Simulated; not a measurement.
The starting structures come from a database of crystals and need not be the phases stable at ambient conditions.

 Where the default PAW files enter, the runs use the earlier of the program's two default sets.

Inside the gap of an insulator the Bloch states are evanescent, with a wavenumber k + iκ along the transport direction.

Here is the system:

```yaml
crystal:
  lattice:
    - [5.07663, 0.00000, 0.00000]
    - [0.00000, 6.81857, 0.00000]
    - [-0.13299, 0.00000, 7.32233]
  atoms:
    - { symbol: Ge, position: [0.00000, 0.00000, 0.00000] }
    - { symbol: Ge, position: [0.50000, 0.50000, 0.50000] }
    - { symbol: Se, position: [0.51552, 0.82572, 0.20095] }
    - { symbol: Se, position: [0.48448, 0.17428, 0.79905] }
    - { symbol: Se, position: [0.98448, 0.32572, 0.29905] }
    - { symbol: Se, position: [0.01552, 0.67428, 0.70095] }
    - { symbol: O, position: [0.30164, 0.83821, 0.01420] }
    - { symbol: O, position: [0.69836, 0.16179, 0.98580] }
    - { symbol: O, position: [0.19836, 0.33821, 0.48580] }
    - { symbol: O, position: [0.80164, 0.66179, 0.51420] }
    - { symbol: O, position: [0.45241, 0.58519, 0.25644] }
    - { symbol: O, position: [0.54759, 0.41481, 0.74356] }
    - { symbol: O, position: [0.04759, 0.08519, 0.24356] }
    - { symbol: O, position: [0.95241, 0.91481, 0.75644] }
    - { symbol: O, position: [0.79912, 0.78334, 0.08344] }
    - { symbol: O, position: [0.20088, 0.21666, 0.91656] }
    - { symbol: O, position: [0.70088, 0.28334, 0.41656] }
    - { symbol: O, position: [0.29912, 0.71666, 0.58344] }
```

Space group of this cell: P2_1/c. The cell is taken as given; by r2SCAN its mean pressure is -0.8 GPa.

Transport runs along the normal of the first two printed cell vectors.

The gap is the functional's own, uncorrected, and κ follows it; spin-orbit coupling is left out. Mid-gap values are interpolated between the computed energies.

Task: Compute, with r2SCAN, the band gap and the smallest decay constant κ at mid-gap.

Result: Gap 4.71 eV on a 6×6×4 mesh; κ = 0.522 1/Å, at the zone centre.
